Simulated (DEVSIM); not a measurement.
Structure: Cr/Ta2O5/n-GaAs capacitor, at 300 K.

```
layer (left to right)  material  thickness (nm)  Nd (cm⁻³)
---------------------  --------  --------------  ---------
1                         Ta2O5            3.40          -
2                          GaAs           14000       2e15
```

Metal gate on the left, work function 4.5 eV. Fixed charge at the semiconductor interface 0 cm⁻² (in units of +e); no interface traps.

This is a model device: material constants are rounded textbook-type values typed into the input, and sizes, dopings and lifetimes were drawn at random. Values at 300 K.

| parameter | Ta2O5 | GaAs |
|---|---|---|
| gap (eV) | 4.4 | 1.424 |
| affinity (eV) | 3.3 | 4.07 |
| permittivity | 24 | 12.9 |
| Nc (cm⁻³) | - | 4.7e17 |
| Nv (cm⁻³) | - | 9e18 |

Simulated with DEVSIM: 1D Poisson equation in equilibrium, Boltzmann statistics, complete ionisation; no quantum confinement or tunnelling. Metal contacts follow the ideal Schottky-Mott rule: no Fermi-level pinning, no interface dipoles.

Q: Tabulate band edges, carrier densities and field at -0.4 V on the gate.

A: Energies count from the Fermi level of the right contact; mesh points crowd at the junctions.

| x (μm) | Ec (eV) | Ev (eV) | n (cm⁻³) | p (cm⁻³) | field (V/cm) |
|---|---|---|---|---|---|
| 0.000 | 1.600 | -2.800 | < 1e2 | < 1e2 | -10000 |
| 0.001132 | 1.599 | -2.801 | < 1e2 | < 1e2 | -10000 |
| 0.002493 | 1.597 | -2.803 | < 1e2 | < 1e2 | -10000 |
| 0.003569 | 0.826 | -0.598 | 6200 | 8.1e8 | -19000 |
| 0.006446 | 0.821 | -0.603 | 7700 | 6.6e8 | -19000 |
| 0.01239 | 0.809 | -0.615 | 12000 | 4.2e8 | -19000 |
| 0.02594 | 0.784 | -0.640 | 32000 | 1.6e8 | -19000 |
| 0.07726 | 0.692 | -0.732 | 1100000 | 4500000 | -17000 |
| 0.1833 | 0.526 | -0.898 | 6.9e8 | 7300 | -14000 |
| 0.4249 | 0.265 | -1.159 | 1.7e13 | < 1e2 | -7400 |
| 1.022 | 0.142 | -1.282 | 2.0e15 | < 1e2 | -56 |
| 3.232 | 0.141 | -1.283 | 2.0e15 | < 1e2 | ≈ 0 |
| 7.462 | 0.141 | -1.283 | 2.0e15 | < 1e2 | ≈ 0 |
| 11.29 | 0.141 | -1.283 | 2.0e15 | < 1e2 | ≈ 0 |
| 13.15 | 0.141 | -1.283 | 2.0e15 | < 1e2 | ≈ 0 |
| 13.64 | 0.141 | -1.283 | 2.0e15 | < 1e2 | ≈ 0 |
| 13.85 | 0.141 | -1.283 | 2.0e15 | < 1e2 | ≈ 0 |
| 13.94 | 0.141 | -1.283 | 2.0e15 | < 1e2 | ≈ 0 |
| 13.98 | 0.141 | -1.283 | 2.0e15 | < 1e2 | ≈ 0 |
| 14.00 | 0.141 | -1.283 | 2.0e15 | < 1e2 | ≈ 0 |
| 14.00 | 0.141 | -1.283 | 2.0e15 | < 1e2 | ≈ 0 |
| 14.00 | 0.141 | -1.283 | 2.0e15 | < 1e2 | ≈ 0 |
